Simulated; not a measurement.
The parent structure is HgTe in the zinc blende structure (space group F-43m, No. 216; a = 6.651 Å).

(Cell as relaxed with PBE.)

Levels (PAW): PBE (420 eV, scalar-relativistic without spin-orbit coupling); r2SCAN (500 eV, scalar-relativistic without spin-orbit coupling).

Each level relaxes its own structure.

```tsv
base	PBE	r2SCAN
volume per atom	36.77 Å³	35.49 Å³
lattice parameter a	6.651 Å	6.573 Å
band gap	zero	zero
```

The change: W takes the place of Te on all its sites, then cell and atoms are relaxed.

```tsv
quantity	PBE	r2SCAN
volume per atom	26.96 Å³	[?]
band gap	zero	[?]
```

Task: Given the PBE results, estimate those of r2SCAN.

Result: 
- volume per atom, r2SCAN: 26.20 Å³
- band gap, r2SCAN: zero

PBE's volume per atom lies 0.76 Å³ above r2SCAN's (2.9 %); the two agree on the band gap. Neither level is exact; r2SCAN is the comparison here, not a measurement.

Spin-orbit coupling, missing from the scalar runs, can matter with Hg, Te and W. Whether these cells are dynamically stable was not tested. As relaxed here, HgW is a hypothetical phase, not in the database extracts checked. All final runs are without spin polarisation. The zero or small gap of HgTe can change with the level of theory.
